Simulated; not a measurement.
Step 3 of the relaxation of Sc on the Al site + N vacancy in wurtzite AlN, charge −1: positions (Å) and forces (eV/Å). Level of theory: PBE, PAW (plane waves to 420 eV). 2×2×2 shifted k-points, spin-polarised from a moment of 2 μB. The relaxation began from the geometry relaxed at the charge before, with small random moves.

```
95
Lattice="9.3908 0.0000 0.0000 0.0000 10.8435 0.0000 0.0000 0.0000 10.0363" Properties=species:S:1:pos:R:3:forces:R:3 pbc="T T T"
Sc     0.0027     2.0005     4.8654   -0.0191   -0.0225    0.0808
Al    -0.0020     3.6203     2.5212    0.0173   -0.0129   -0.1582
Al     1.5866     0.8955     2.4818    0.1100   -0.0929   -0.1523
Al     1.5081     4.4659     4.9999    0.1297    0.0593    0.0138
N      0.0025     1.7800     1.8830   -0.0165    0.0537    0.2057
N      1.6807     0.8257     4.3602   -0.0875    0.2170   -0.0119
N      1.5719     4.5306     1.8713   -0.0213   -0.0553    0.1334
Al     0.0036     1.8124     9.9956   -0.0222   -0.0393   -0.1010
Al    -0.0010     3.6277     7.4802    0.0453    0.0522    0.0545
Al     1.5620     0.9056     7.5111    0.1400   -0.0828    0.1229
Al     1.5671     4.5234    10.0068   -0.0081    0.0305   -0.0792
N      0.0034     1.8031     7.0226   -0.0166    0.1309   -0.2174
N      0.0013     3.6307     9.4230    0.0114   -0.0350   -0.0150
N      1.5816     0.8929     9.4338   -0.0478    0.0887   -0.0058
N      1.5965     4.5448     6.9498   -0.1494   -0.0877   -0.0397
Al     0.0011     7.2062     5.0002    0.0184    0.0932    0.0335
Al     0.0023     9.0351     2.4983   -0.0106   -0.0224   -0.0716
Al     1.5663     6.3153     2.4975    0.0287    0.1278   -0.0843
Al     1.5775     9.9308     4.9974    0.0616   -0.2409    0.0796
N      0.0007     7.2298     1.8999    0.0141   -0.0808    0.0805
N      0.0028     9.0213     4.4098   -0.0039    0.0338    0.0376
N      1.5707     6.3121     4.4090   -0.1534   -0.1581   -0.0005
N      1.5714     9.9206     1.8893   -0.0474    0.0752    0.0351
Al     0.0020     7.2339    10.0244   -0.0056    0.0294    0.0160
Al     0.0019     9.0370     7.5056    0.0094    0.0256    0.0565
Al     1.5716     6.3336     7.5139    0.0439    0.0957    0.0664
Al     1.5693     9.9374    10.0190    0.0231   -0.0574    0.0032
N      0.0017     7.2323     6.9186   -0.0103   -0.0760   -0.0713
N      0.0023     9.0377     9.4228    0.0060    0.0136   -0.0448
N      1.5684     6.3446     9.4283   -0.0364   -0.1037   -0.0215
N      1.5733     9.9305     6.9218   -0.0783    0.1104   -0.1037
Al     3.1410     1.8072     4.9927    0.0816   -0.0215    0.0954
Al     3.1203     3.6135     2.5071    0.0148    0.0005   -0.0846
Al     4.6968     0.9117     2.5026    0.0133   -0.1360   -0.0034
Al     4.6966     4.5180     5.0124   -0.0157    0.1658    0.0682
N      3.1446     1.8101     1.8816   -0.0745    0.0725    0.1316
N      3.1564     3.6221     4.4153   -0.0865   -0.0733   -0.0301
N      4.6983     0.8929     4.4138    0.0164    0.1501   -0.0361
N      4.6956     4.5147     1.8986    0.0318   -0.0564    0.0934
Al     3.1372     1.8085    10.0192    0.0343   -0.0267   -0.0941
Al     3.1340     3.6197     7.5121    0.0489   -0.0641    0.0591
Al     4.6987     0.9062     7.5030   -0.0105   -0.0675    0.0515
Al     4.6976     4.5137    10.0296   -0.0059    0.0368   -0.0375
N      3.1350     1.8077     6.9220   -0.0546    0.0558   -0.1204
N      3.1380     3.6129     9.4256   -0.0445    0.0118    0.0103
N      4.6982     0.8974     9.4172   -0.0120    0.0625    0.0395
N      4.6958     4.5251     6.9293    0.0195   -0.0523   -0.1134
Al     3.1319     7.2068     5.0052    0.0665    0.0883    0.0515
Al     3.1320     9.0302     2.5031    0.0441   -0.0125   -0.0156
Al     4.6982     6.3124     2.4987   -0.0189    0.1078   -0.0554
Al     4.6990     9.9336     4.9966   -0.0084   -0.0708    0.0298
N      3.1360     7.2278     1.9010   -0.0360   -0.0861    0.0533
N      3.1413     9.0056     4.4131   -0.0467    0.0233    0.0007
N      4.6973     6.3224     4.4077    0.0177   -0.1337    0.0673
N      4.6981     9.9377     1.9056   -0.0142    0.0769    0.0119
Al     3.1326     7.2286    10.0266    0.0342    0.0559    0.0184
Al     3.1348     9.0370     7.5107    0.0736    0.0013    0.0448
Al     4.6969     6.3231     7.5184   -0.0009    0.0558    0.0499
Al     4.6976     9.9433    10.0265    0.0057   -0.0342   -0.0133
N      3.1398     7.2342     6.9220   -0.0614   -0.0608   -0.0489
N      3.1392     9.0340     9.4283   -0.0394    0.0103   -0.0371
N      4.6968     6.3269     9.4337    0.0118   -0.0642   -0.0272
N      4.6978     9.9392     6.9142    0.0056    0.0410   -0.0069
Al     6.2578     1.8106     4.9933   -0.1236   -0.0709    0.0661
Al     6.2759     3.6130     2.5089   -0.0892    0.0168   -0.1218
Al     7.8071     0.8946     2.4793   -0.1081   -0.0720   -0.1548
Al     7.8888     4.4597     4.9989   -0.1389    0.0902    0.0213
N      6.2482     1.8119     1.8806    0.0950    0.0497    0.1299
N      6.2350     3.6237     4.4146    0.1162   -0.0844   -0.0127
N      7.7132     0.8247     4.3563    0.1182    0.2359    0.0262
N      7.8167     4.5338     1.8694    0.0725   -0.0888    0.1328
Al     6.2575     1.8099    10.0174   -0.0258   -0.0329   -0.0657
Al     6.2602     3.6213     7.5112   -0.0798   -0.0690    0.0708
Al     7.8345     0.9078     7.5131   -0.1369   -0.1001    0.0910
Al     7.8278     4.5240    10.0048   -0.0190    0.0354   -0.0583
N      6.2614     1.8091     6.9210    0.0620    0.0562   -0.1060
N      6.2564     3.6134     9.4250    0.0445    0.0213   -0.0058
N      7.8133     0.8944     9.4329    0.0681    0.0787    0.0225
N      7.7965     4.5461     6.9505    0.1413   -0.0956   -0.0562
Al     6.2660     7.2051     5.0049   -0.1029    0.0909    0.0521
Al     6.2630     9.0307     2.5033   -0.0345   -0.0145   -0.0225
Al     7.8271     6.3154     2.4989   -0.0252    0.1354   -0.1038
Al     7.8201     9.9314     4.9967   -0.0853   -0.2349    0.0815
N      6.2587     7.2283     1.9013    0.0314   -0.0826    0.0571
N      6.2552     9.0050     4.4127    0.0654    0.0093    0.0110
N      7.8256     6.3069     4.4094    0.1432   -0.1223    0.0037
N      7.8229     9.9204     1.8870    0.0622    0.0685    0.0544
Al     6.2615     7.2296    10.0273   -0.0286    0.0477    0.0052
Al     6.2617     9.0378     7.5100   -0.0850    0.0035    0.0515
Al     7.8215     6.3339     7.5141   -0.0295    0.1123    0.0707
Al     7.8265     9.9373    10.0178   -0.0338   -0.0410    0.0022
N      6.2541     7.2351     6.9220    0.0718   -0.0732   -0.0572
N      6.2564     9.0349     9.4278    0.0351   -0.0026   -0.0414
N      7.8261     6.3453     9.4285    0.0305   -0.1007   -0.0325
N      7.8228     9.9323     6.9216    0.0747    0.1085   -0.1049
```

The cell's energy here lies 0.023 eV above the relaxed end, reached after 6 steps.
